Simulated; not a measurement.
Substrate model: beta-cristobalite SiO2(111) with single silanols, 2x2 cell, lowest Si atoms H-capped and held; cell 10.3 x 10.3 Å at 60°; in-plane lattice constant set by hand; about 7 Å thick over the host's atoms, 24 atoms held. These are PBE-D3(BJ) (plane waves to 420 eV, PAW) values and carry that method's errors. Sampling: 1x1x1 k points. The slab states were run without spin polarisation. Results hold for this slab, coverage and mesh. Energies are static: no zero-point or thermal part. Each state was relaxed from one prepared geometry.

End state of this step: the surface fragment of BF3 exchanges a second ligand with a neighbouring O-H group. Atoms near the product:

```
atom    x (Å)   y (Å)   z (Å)
-----  ------  ------  ------
Si(0)  -0.114   0.173   7.535
Si(8)  -5.124   0.070   7.679
O(16)   0.042  -1.458   7.357
O(18)  -1.108   0.767   6.400
O(28)  -3.590  -3.297   7.044
O(34)  -3.654   0.800   7.442
O(48)  -0.885   0.784   8.924
H(49)  -1.886  -0.481   9.665
O(50)  -1.969   3.085   8.736
O(52)  -2.924  -4.822   9.178
H(53)  -2.775  -4.138   9.848
O(54)  -5.266  -0.203   9.275
H(55)  -4.446  -0.503   9.712
B(a0)  -1.543   1.955   9.387
F(a1)  -2.536  -1.147   9.887
F(a3)  -1.821   1.888  10.696
```

Question: What energy does it take to move HF into the gas, one a cell, with the surface relaxed behind it, and what are its closest contacts before it leaves?

Answer: 0.44 eV. Its closest contacts to the rest of the cell: H(49)...O(48) 1.78 Å, F(a1)...H(55) 2.02 Å, H(49)...B(a0) 2.48 Å.

The cristobalite slab is an idealised model of a hydroxylated silica surface, not a relaxed bulk phase.
